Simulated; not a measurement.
Base system: Li2O in the anti-fluorite structure (space group Fm-3m, No. 225; a = 4.626 Å). Axes: x, y, z lie along the cube axes.

Level of theory: PBE, without spin-orbit coupling.

A first run, uniaxial strain ε_xx = +0.46 %, gives secant values C11 ≈ 200 GPa and C12 ≈ 17 GPa from its stress. A second run applies uniaxial stress, 5 GPa tension along z.

Q: What does linear elasticity predict for Young's modulus in the second run, and what does the run give?

A: Linear elasticity: (C11 − C12)(C11 + 2 C12)/(C11 + C12) = 200 GPa. The run gives 190 GPa; any difference comes from nonlinear terms at these strains and numerical noise.

Beyond what the load breaks, stability against distortions was not tested.
